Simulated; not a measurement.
Base system: Li$_{2}$O in the anti-fluorite structure (space group Fm-3m, No. 225).

```
CELL_PARAMETERS angstrom
      0.00000     2.31307     2.31307
      2.31307     0.00000     2.31307
      2.31307     2.31307     0.00000
ATOMIC_POSITIONS crystal
  O  0.00000 0.00000 0.00000
  Li 0.25000 0.25000 0.25000
  Li 0.75000 0.75000 0.75000
```

Cartesian axes are those of the cell as printed.

Level of theory: plane-wave PAW DFT at the PBE level (unnamed code 420 eV), spin-orbit coupling left out.

One thing is altered: the cell is stretched by 0.46 % along x with no lateral relaxation, atoms relaxed at fixed cell.

Predict the stress tensor and what it implies for the stiffness.

Stress of the strained cell less that of the base (GPa, compression positive):
```
  -0.93    0.00    0.00
   0.00   -0.08    0.00
   0.00    0.00   -0.08
```

Then −Δσ_ii/ε with ε = 0.0046 gives relaxed-ion elastic constants: C11 ≈ 201 GPa.

Stability against distortions was not tested.
